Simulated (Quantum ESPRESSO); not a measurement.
Output of a Quantum ESPRESSO run (abridged):

```
     file Mg.pbe-n-kjpaw_psl.0.3.0.UPF: wavefunction(s)  3S renormalized

     Message from routine setup:
     using ibrav=0 with symmetry is DISCOURAGED, use correct ibrav instead
     G-vector sticks info
     --------------------
     sticks:   dense  smooth     PW     G-vecs:    dense   smooth      PW
     Sum        1553     775    235                55161    19475    3255

     bravais-lattice index     =            0
     lattice parameter (alat)  =       8.3487  a.u.
     unit-cell volume          =     408.1727 (a.u.)^3
     number of atoms/cell      =            4
     number of atomic types    =            2
     number of electrons       =        42.00
     number of Kohn-Sham states=           25
     kinetic-energy cutoff     =      50.0000  Ry
     charge density cutoff     =     400.0000  Ry
     scf convergence threshold =      1.0E-10
     mixing beta               =       0.3000
     number of iterations used =            8  plain     mixing
     Exchange-correlation= PBESOL
                           (   1   4  10   8   0   0   0)

     crystal axes: (cart. coord. in units of alat)
               a(1) = (   1.000000   0.000000   0.000000 )
               a(2) = (   0.000000   0.700983   0.000000 )
               a(3) = (  -0.002594   0.000000   1.000646 )

     reciprocal axes: (cart. coord. in units 2 pi/alat)
               b(1) = (  1.000000 -0.000000  0.002592 )
               b(2) = (  0.000000  1.426569 -0.000000 )
               b(3) = (  0.000000  0.000000  0.999354 )

     ./Mg.pbe-n-kjpaw_psl.0.3.0.UPF
     Pseudo is Projector augmented-wave + core cor, Zval =  2.0
     Shape of augmentation charge: PSQ
     Using radial grid of 1129 points,  4 beta functions with:
     Q(r) pseudized with 0 coefficients

     ./Cu_pbe_v1.2.uspp.F.UPF
     Pseudo is Ultrasoft + core correction, Zval = 19.0
     Using radial grid of  867 points,  6 beta functions with:
     Q(r) pseudized with  8 coefficients,  rinner =    1.150   1.150   1.150
                                                       1.150   1.150

     atomic species   valence    mass     pseudopotential
     Mg                2.00    24.30500     Mg( 1.00)
     Cu               19.00    63.54600     Cu( 1.00)

      4 Sym. Ops., with inversion, found

   Cartesian axes

     site n.     atom                  positions (alat units)
         1        Mg     tau(   1) = (   0.7464983   0.3504914   0.2591574  )
         2        Mg     tau(   2) = (   0.2509082   0.3504914   0.7414889  )
         3        Cu     tau(   3) = (   0.7506166   0.0000000   0.7652342  )
         4        Cu     tau(   4) = (   0.2467898   0.0000000   0.2354120  )

     number of k points=   100  Fermi-Dirac smearing, width (Ry)=  0.0073

     Number of k-points >= 100: set verbosity='high' to print them.

     Dense  grid:    55161 G-vectors     FFT dimensions: (  54,  40,  54)

     Smooth grid:    19475 G-vectors     FFT dimensions: (  40,  27,  40)

     Initial potential from superposition of free atoms

     starting charge      39.9981, renormalised to      42.0000

     Self-consistent Calculation

     iteration #  1     ecut=    50.00 Ry     beta= 0.30
     Davidson diagonalization with overlap
     ethr =  1.00E-02,  avg # of iterations =  4.2

     total energy              =    -864.08618522 Ry
     estimated scf accuracy    <      22.17267285 Ry

     iteration #  2     ecut=    50.00 Ry     beta= 0.30
     Davidson diagonalization with overlap
     ethr =  1.00E-02,  avg # of iterations =  4.2

     total energy              =    -872.17816023 Ry
     estimated scf accuracy    <       9.43687151 Ry

     iteration #  3     ecut=    50.00 Ry     beta= 0.30
     Davidson diagonalization with overlap
     ethr =  1.00E-02,  avg # of iterations =  2.0

     total energy              =    -872.53188722 Ry
     estimated scf accuracy    <       2.25634121 Ry

   [... 25 blocks of this kind left out ...]

     iteration # 29     ecut=    50.00 Ry     beta= 0.30
     Davidson diagonalization with overlap
     ethr =  2.48E-13,  avg # of iterations =  5.2

     total energy              =    -872.31052744 Ry
     estimated scf accuracy    <          2.9E-10 Ry

     iteration # 30     ecut=    50.00 Ry     beta= 0.30
     Davidson diagonalization with overlap
     ethr =  2.48E-13,  avg # of iterations =  1.5

     End of self-consistent calculation

     Number of k-points >= 100: set verbosity='high' to print the bands.

     the Fermi energy is     9.0896 ev

!    total energy              =    -872.31052744 Ry
     estimated scf accuracy    <          8.3E-11 Ry
     smearing contrib. (-TS)   =      -0.00304082 Ry
     internal energy E=F+TS    =    -872.30748662 Ry

     The total energy is F=E-TS. E is the sum of the following terms:
     one-electron contribution =    -748.00283295 Ry
     hartree contribution      =     388.76954298 Ry
     xc contribution           =     -80.00162320 Ry
     ewald contribution        =    -372.15313466 Ry
     one-center paw contrib.   =     -60.91943879 Ry

     convergence has been achieved in  30 iterations

     Forces acting on atoms (cartesian axes, Ry/au):

     atom    1 type  1   force =     0.00159457    0.00000000   -0.00082009
     atom    2 type  1   force =    -0.00159457    0.00000000    0.00082009
     atom    3 type  2   force =     0.00078262   -0.00000000   -0.00038591
     atom    4 type  2   force =    -0.00078262   -0.00000000    0.00038591

     Total force =     0.002820     Total SCF correction =     0.000001

          total   stress  (Ry/bohr**3)                   (kbar)     P=       -7.36
  -0.00004234   0.00000000  -0.00000241           -6.23        0.00       -0.35
   0.00000000  -0.00007468   0.00000000            0.00      -10.99        0.00
  -0.00000241   0.00000000  -0.00003297           -0.35        0.00       -4.85

   JOB DONE.
```

What input produced this log?

Other spellings and defaults could give the same log, and not every line can be read from it. The input that was run (DFT, PBEsol, plane waves, SSSP 1.1.2 efficiency (PBE) pseudopotentials):

```fortran
&control
   calculation = 'scf',
   outdir = './tmp',
   pseudo_dir = './',
   tprnfor = .true.,
   tstress = .true.,
/
&system
   ibrav = 0,
   nat = 4,
   ntyp = 2,
   ecutwfc = 50,
   ecutrho = 400,
   occupations = 'smearing',
   smearing = 'fermi-dirac',
   degauss = 0.0073499,
   input_dft = 'pbesol',
/
&electrons
   conv_thr = 1.0d-10,
   mixing_beta = 0.3,
/
ATOMIC_SPECIES
Mg    24.3050  Mg.pbe-n-kjpaw_psl.0.3.0.UPF
Cu    63.5460  Cu_pbe_v1.2.uspp.F.UPF
ATOMIC_POSITIONS alat
Mg    0.7464983052    0.3504914055    0.2591573668
Mg    0.2509081784    0.3504914055    0.7414888620
Cu    0.7506166342    0.0000000000    0.7652341970
Cu    0.2467898493    0.0000000000    0.2354120318
K_POINTS automatic
6 9 6  0 0 0
CELL_PARAMETERS angstrom
   4.4179400000     0.0000000000     0.0000000000
   0.0000000000     3.0969000000     0.0000000000
  -0.0114580000     0.0000000000     4.4207950000
```

The starting cell comes from a database of computed structures (which also holds hypothetical and non-ambient phases and stackings), without a prior relaxation at this level. Spin polarisation is off.
